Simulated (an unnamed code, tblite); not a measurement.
# Antifluorite Li2O, band gap

Reference value: 8 eV (measured, temperature not stated, not corrected to a static lattice; as tabulated in Das et al. (2018), arXiv:1807.05623).

```json
[
 {"level (code)": "GFN2-xTB (tblite)", "value (eV)": "0.00", "cell (Å³/atom)": "10.05", "difference (eV)": "-8.00"},
 {"level (code)": "LDA (unnamed code)", "value (eV)": "4.87 (indirect)", "cell (Å³/atom)": "7.97", "difference (eV)": "-3.13"},
 {"level (code)": "PBE (unnamed code)", "value (eV)": "5.05 (indirect)", "cell (Å³/atom)": "7.97", "difference (eV)": "-2.95"},
 {"level (code)": "PBE-D4 (unnamed code)", "value (eV)": "5.03", "cell (Å³/atom)": "8.07", "difference (eV)": "-2.97"},
 {"level (code)": "rVV10 (unnamed code)", "value (eV)": "5.00", "cell (Å³/atom)": "8.17", "difference (eV)": "-3.00"},
 {"level (code)": "r²SCAN (unnamed code)", "value (eV)": "5.77 (indirect)", "cell (Å³/atom)": "7.97", "difference (eV)": "-2.23"},
 {"level (code)": "B3LYP (VWN-RPA form) (unnamed code)", "value (eV)": "7.23 (indirect)", "cell (Å³/atom)": "7.97", "difference (eV)": "-0.77"},
 {"level (code)": "HSE06 (unnamed code)", "value (eV)": "6.65 (indirect)", "cell (Å³/atom)": "7.97", "difference (eV)": "-1.35"},
 {"level (code)": "PBE0 (unnamed code)", "value (eV)": "7.39 (indirect)", "cell (Å³/atom)": "7.97", "difference (eV)": "-0.61"},
 {"level (code)": "Hartree–Fock (unnamed code)", "value (eV)": "15.07 (indirect)", "cell (Å³/atom)": "7.97", "difference (eV)": "+7.07"},
 {"level (code)": "G0W0@HSE06 (unnamed code)", "value (eV)": "8.63 (indirect)", "cell (Å³/atom)": "7.97", "difference (eV)": "+0.63"},
 {"level (code)": "G0W0@PBEsol (unnamed code)", "value (eV)": "7.80 (indirect)", "cell (Å³/atom)": "7.97", "difference (eV)": "-0.20"}
]
```

Leaving aside GFN2-xTB (doubt noted below): Once the reference is moved by up to 0.56 eV (a margin picked here for doubts on the reference and the settings, and for temperature and zero-point motion) and values within 0.03 eV count as equal, the nearest can be G0W0@PBEsol (-0.20 eV), PBE0 (-0.61 eV) or G0W0@HSE06 (+0.63 eV). Of all the levels but GFN2-xTB, Hartree–Fock (+7.07 eV) misses by most.

Density-functional gaps are differences of (generalised) Kohn–Sham levels of a static lattice; semilocal ones lie below quasiparticle gaps as a rule. Measured gaps hold zero-point and thermal shifts unless a correction is named. A gap of zero means that the bands touch or overlap; how far they overlap is not shown.  PBE-D4, rVV10: the gap is read on the k mesh or supercell of the run alone and can be too large. GFN2-xTB: the method was fitted mainly to molecules. G0W0@HSE06: GW on a hybrid start was not checked against another program. Values are at the measured cell; GFN2-xTB at the level's own equilibrium cell; PBE-D4 at the level's own relaxed cell; rVV10 at the level's own relaxed cell. Cutoffs and k meshes differ between the levels. The unnamed code's density-functional and Hartree–Fock values are scalar-relativistic unless marked +SOC, with PAW data made under PBE.

Differences are worked out from the printed values.

The unnamed code is an electronic-structure program.
